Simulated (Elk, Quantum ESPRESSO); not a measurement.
## Code comparison for NdGe2Rh2 (I4/mmm, 5 atoms in the cell)

Self-consistent single point.

```
Nd(GeRh)2
1.0
    2.07897    -2.07897     5.22923
    2.07897     2.07897     5.22923
   -2.07897    -2.07897     5.22923
Nd Ge Rh
1 2 2
Direct
  0.00000   0.00000   0.00000
  0.00000   0.62484   0.62484
  0.00000   0.37516   0.37516
  0.50000   0.25000   0.75000
  0.50000   0.75000   0.25000
```
Moments meant for the start (each program seeds them in its own way; μB, in the order of the atoms Nd Ge Ge Rh Rh): 3.0 0.0 0.0 0.0 0.0.

All programs got the same cell, k-point mesh and kind of occupations, and the same starting moments (in Quantum ESPRESSO's words: occupations = smearing; smearing = fd; degauss = 0.0073499 Ry; nspin = 2; K_POINTS = automatic 5 5 5 0 0 0); potentials, basis and cutoffs are each program's usual ones.

```tsv
code	model	size of the net moment (μB/atom)	cutoff
Quantum ESPRESSO	PBEsol, SSSP 1.1.2 efficiency (PBE) pseudopotentials	0.69	60 Ry
Elk	PBEsol, all-electron FP-LAPW, Elk's shipped species files, default APW+lo basis	0.70	default
```

The spread over the programs that give each value: size of the net moment within 0.01 μB/atom.

The starting cell comes from a database of computed structures (which also holds hypothetical and non-ambient phases and stackings), without a prior relaxation at this level. On Quantum ESPRESSO's run: Spin-orbit coupling is off. With one magnetic atom in the cell only a parallel order is possible. With U or open f shells several self-consistent states can exist. The f electrons are in the valence without U or exact exchange, which can misplace them near the Fermi level. Spin-orbit terms, which matter for f shells, are left out. With a pressure of about -4 GPa the cell is away from its equilibrium volume at this level.

**Question.** Why do the programs differ, and what cannot be compared?

**Answer.** Differences of this kind can come from the potentials, where these differ, and from what each basis and cutoff leave unconverged. The zero of total energies and Fermi levels follows the potentials and each program's conventions, so they are not compared here. Elk treats all electrons, but the usual bases taken here (sphere radii, linearisation, local orbitals, empty states) were not tested for convergence, so the values are no reference for the others. Site moments depend on each program's spheres or projections; the total moment of the cell does not.

Left out of this page: unnamed code (unsound by tests on forces, stress, charge or solver warnings); FLEUR (failed or unconverged).
